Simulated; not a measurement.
A structure of (Sr,Ba)TiO3 alloy cell BaSr3Ti4O12 (perovskite start) off equilibrium:

```
CELL_PARAMETERS angstrom
      3.96399     4.01739     0.00573
     -3.96670     4.02011     0.00482
      0.00091     0.01059     7.94690
ATOMIC_POSITIONS crystal
  Sr 0.01212 0.00819 0.00593
  Sr 0.01210 0.00796 0.50717
  Sr 0.51169 0.50790 0.00520
  Ba 0.50486 0.49992 0.50326
  Ti 0.50944 0.00650 0.25381
  Ti 0.50923 0.00563 0.75919
  Ti 0.00851 0.50719 0.25406
  Ti 0.00832 0.50661 0.75942
  O  0.49053 0.98444 0.99670
  O  0.49561 0.98829 0.49524
  O  0.99520 0.48208 0.99674
  O  0.99614 0.48490 0.49524
  O  0.24178 0.73563 0.24222
  O  0.23971 0.73766 0.75190
  O  0.74315 0.23409 0.24098
  O  0.74655 0.23073 0.75268
  O  0.24231 0.23280 0.24441
  O  0.24343 0.23345 0.74876
  O  0.74662 0.73725 0.24047
  O  0.74554 0.73551 0.75257
```

Level of theory: PBE (plane waves to 420 eV, PAW). No spin–orbit coupling; the runs are not spin-polarised. Its k-point mesh 4×4×3, Fermi–Dirac width 0.01 eV.

Q: What forces act on the atoms (eV/Å, in the order given), and what is the pressure?

A: 
| atom | Fx | Fy | Fz |
|---|---|---|---|
| Sr1 | 0.006 | -0.080 | -0.037 |
| Sr2 | -0.003 | -0.045 | -0.027 |
| Sr3 | -0.005 | -0.069 | -0.015 |
| Ba4 | 0.006 | -0.067 | -0.032 |
| Ti5 | -0.043 | 0.069 | 0.022 |
| Ti6 | -0.026 | 0.081 | 0.129 |
| Ti7 | -0.019 | 0.114 | 0.008 |
| Ti8 | -0.038 | 0.095 | 0.120 |
| O9 | 0.005 | 0.043 | -0.078 |
| O10 | 0.012 | 0.032 | -0.048 |
| O11 | 0.004 | 0.037 | -0.071 |
| O12 | -0.018 | 0.023 | -0.056 |
| O13 | 0.024 | -0.099 | 0.061 |
| O14 | 0.021 | -0.090 | -0.040 |
| O15 | 0.000 | -0.070 | 0.069 |
| O16 | -0.021 | -0.090 | -0.038 |
| O17 | 0.022 | 0.053 | 0.035 |
| O18 | 0.030 | 0.055 | -0.019 |
| O19 | 0.026 | 0.008 | 0.045 |
| O20 | 0.015 | -0.001 | -0.028 |

Pressure: -1.42 GPa.
